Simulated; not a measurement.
# A self-consistent single point of Zr2Rh (Ibam, 6 atoms in the cell) with the unnamed code

Computed with PBEsol, PAW files made with PBE (plane waves; the unnamed code).

The input file:

Unnamed-code input:
```yaml
# Zr2Rh
crystal:
  lattice:
    - [-3.17010800, 3.17914200, 2.77963000]
    - [3.17010800, -3.17914200, 2.77963000]
    - [3.17010800, 3.17914200, -2.77963000]
  atoms:
    - { symbol: Zr, position: [0.83194000, 0.16795000, 0.99989000] }
    - { symbol: Zr, position: [0.16806000, 0.83205000, 0.00011000] }
    - { symbol: Zr, position: [0.66806000, 0.66795000, 0.33601000] }
    - { symbol: Zr, position: [0.33194000, 0.33205000, 0.66399000] }
    - { symbol: Rh, position: [0.25000000, 0.75000000, 0.50000000] }
    - { symbol: Rh, position: [0.75000000, 0.25000000, 0.50000000] }
kpoints:
  mp_grid: { grid: [5, 5, 5] }
hamiltonian:
  xc: pbesol
  pseudopotentials: { paw: { folder: ./paw }, kind: paw }
scf:
  occupations: { method: fermi_dirac, width: 0.05 }
output:
  forces: true
  eigenvalues: true
  stress: true
```

Output (repeated stretches shortened):

```
WARN basis.ecutwfc = 420 eV, the default
WARN dft: RAYON_NUM_THREADS=1 ignored (pool sized by the plan → 1); use --threads N
Pseudopotentials: kind: paw
Pseudopotential: Zr, paw, valence charge 12
Pseudopotential: Rh, paw, valence charge 17
Crystal: 6 atoms, lattice volume = 112.055 Å³
Basis set: ecut = 420 eV, 2193 PW (Γ), exchange–correlation on 72×72×72 points (8 copies of the dense FFT grid, shifted against one another)
Bands: 50, of which v1, the nominal top of the filled ones, is band 41 counted from 1 (40 counted from 0)
Symmetry: 8 space group operations
Space group: Ibam (ITA 72), of the structure as read, at distance tolerance 4.8e-5 Å
k-points: 27 of 125
PAW frozen core: Zr, regenerated for the run's functional, and the local potential with it
PAW frozen core: Rh, regenerated for the run's functional, and the local potential with it
Initial density: superposition of atomic densities (chi_scale 0.1, normalization cell, long waves kept (reshape's long-wave potential 0.00 eV rms))
Initial wavefunctions: pseudopotential atomic-orbital guess
Eigensolver: davidson
Functional: x = pbesol(κ = 0.804, μ = 0.12345679012345678), c = pbesol(β = 0.046)
SCF iter   1: F=—  HF=-29218.905665 eV  |F-HF|=—  |Δ(HF+E_count)|=         —  Δρ=3.35e-1  dr2=2.65e2  ethr=3.10e-3  ⟨swp⟩=4.9  Hψ=4350  notcnv=0
all-band conjugate gradients solve this SCF's bands
preconditioner: auto → Kerker (q_TF=auto, 2.590 Å⁻¹)
SCF iter   2: F=—  HF=-29197.785425 eV  |F-HF|=—  |Δ(HF+E_count)|=    2.11e1  Δρ=1.03e-1  dr2=2.61e1  ethr=3.10e-3  ⟨swp⟩=4.0  Hψ=3515  notcnv=0  defer=25
SCF iter   3: F=—  HF=-29195.655213 eV  |F-HF|=—  |Δ(HF+E_count)|=    2.13e0  Δρ=1.85e-2  dr2=7.33e-1  ethr=3.10e-3  ⟨swp⟩=3.4  Hψ=2485  notcnv=0  defer=20
SCF iter   4: F=—  HF=-29195.566110 eV  |F-HF|=—  |Δ(HF+E_count)|=   8.91e-2  Δρ=6.08e-3  dr2=3.57e-2  ethr=8.94e-4  ⟨swp⟩=3.0  Hψ=2592  notcnv=0  defer=18
SCF iter   5: F=—  HF=-29195.559211 eV  |F-HF|=—  |Δ(HF+E_count)|=   6.90e-3  Δρ=1.27e-3  dr2=3.85e-3  ethr=4.36e-5  ⟨swp⟩=2.7  Hψ=2762  notcnv=0  defer=20
SCF iter   6: F=—  HF=-29195.558435 eV  |F-HF|=—  |Δ(HF+E_count)|=   7.76e-4  Δρ=2.73e-4  dr2=1.72e-4  ethr=4.69e-6  ⟨swp⟩=2.3  Hψ=1880  notcnv=0  defer=18
SCF iter   7: F=—  HF=-29195.558388 eV  |F-HF|=—  |Δ(HF+E_count)|=   4.73e-5  Δρ=5.14e-5  dr2=5.71e-6  ethr=2.10e-7  ⟨swp⟩=2.0  Hψ=1793  notcnv=0  defer=18
SCF iter   8: F=—  HF=-29195.558380 eV  |F-HF|=—  |Δ(HF+E_count)|=   7.54e-6  Δρ=1.23e-5  dr2=2.52e-7  ethr=6.96e-9  ⟨swp⟩=2.0  Hψ=2331  notcnv=0  defer=18
SCF iter   9: F=-29195.558380 eV  HF=-29195.558380 eV  |F-HF|=6.62e-9  |Δ(HF+E_count)|=   3.88e-8  Δρ=2.16e-6  dr2=9.67e-9  ethr=1.22e-10  ⟨swp⟩=9.4  Hψ=5280  notcnv=0
SCF 1 converged in 9 iterations: F = -29195.558380 eV  dr2 = 9.67e-9
SCF converged after 9 iterations
Free energy (F): -29195.558380 eV
Harris-Foulkes:  -29195.558380 eV  (|F-HF|=6.62e-9)
Internal energy: -29195.496019 eV  (E = F + TS)
E sigma→0 (E₀):  -29195.527199 eV
Entropy (-TS):   -0.062361 eV (-10.394 meV/atom)
Fermi energy:    17.016649 eV
--- Per-component energies (eV) ---
  E_band       = -587.308198
  E_kinetic    = 2354.578445
  E_local      = -6501.577960  (includes V_loc(G=0)·N_el)
  E_nonlocal   = 907.748889
  E_hartree    = 2430.840975
  E_xc         = -1021.720710
  E_vxc        = -1242.623022  (∫ρ·V_xc dr)
  E_paw        = -18722.881374  (= ΣΔE_a)
  E_vpaw       = -967.120390  (= ΣTr[D̂ρ^β])
  E_aug_tail   = 0.000065  (compensation charges beyond the density's cutoff)
  E_ewald      = -8643.699634
  E_core_change = 1.215285  (= ΣΔE_core)
  E_smearing   = -0.062361  (= −TS)
  E_closure    = 0.000000  (closes the sum)
  Σ components = -29195.558380   (vs F -29195.558380, Δ=0.00e0)
--- Forces (eV/Å), atoms counted from 1 ---
  atom   1  Zr    -0.23468347     0.23020575    -0.00000000
  atom   2  Zr     0.23468347    -0.23020575     0.00000000
  atom   3  Zr    -0.23468347    -0.23020575     0.00000000
  atom   4  Zr     0.23468347     0.23020575     0.00000000
  atom   5  Rh     0.00000000     0.00000000     0.00000000
  atom   6  Rh     0.00000000     0.00000000     0.00000000
  max |Σ_I F_I| component: 8.33e-17 eV/Å
--- Stress (GPa, compression-positive) ---
        6.014931       0.000000       0.000000
        0.000000       5.942076       0.000000
        0.000000       0.000000       4.610908
  P = ⅓ Tr σ = 5.5226 GPa (55.226 kbar)
  The stress holds the Pulay correction. Without it, at fixed plane waves, as pw.x and ABINIT print it: P = 5.4939 GPa
--- Band table (eV; the first three rows and the last of 27) ---
  k-point 0: bands = ["-61.4935", "-61.4678", "-31.4166", "-31.3266", "-31.2679", "-31.2671", "-29.5817", "-29.4420", "-29.4416", "-29.4138", "-29.4136", "-29.2884", "-9.8137", "-9.6340", "-9.6309", "-9.5938", "-9.5883", "-9.5881", "-9.4948", [...]
  k-point 1: bands = ["-61.4934", "-61.4678", "-31.4115", "-31.3314", "-31.2773", "-31.2705", "-29.5764", "-29.4431", "-29.4299", "-29.4138", "-29.4130", "-29.2884", "-9.7799", "-9.6915", "-9.6662", "-9.6416", "-9.5803", "-9.4653", "-9.4609", [...]
  k-point 2: bands = ["-61.4934", "-61.4678", "-31.4056", "-31.3293", "-31.3005", "-31.2753", "-29.5677", "-29.4454", "-29.4139", "-29.4118", "-29.4109", "-29.2883", "-9.7166", "-9.7095", "-9.6712", "-9.6564", "-9.5338", "-9.5002", "-9.4411", [...]
  k-point 26: bands = ["-61.4934", "-61.4678", "-31.3643", "-31.3533", "-31.3371", "-31.2888", "-29.5547", "-29.4135", "-29.4135", "-29.4121", "-29.4119", "-29.2881", "-9.8582", "-9.8186", "-9.6897", "-9.5869", "-9.5464", "-9.4865", "-9.3853", [...]
```

The run converged in 9 iterations.

The starting cell comes from a database of computed structures (which also holds hypothetical and non-ambient phases and stackings), without a prior relaxation at this level. Its lattice was rescaled by a random factor within 2.5 % of one. Spin polarisation is off. With a pressure of about 6 GPa the cell is away from its equilibrium volume at this level. The unnamed code's pressure includes its estimate of the finite-basis (Pulay) stress.
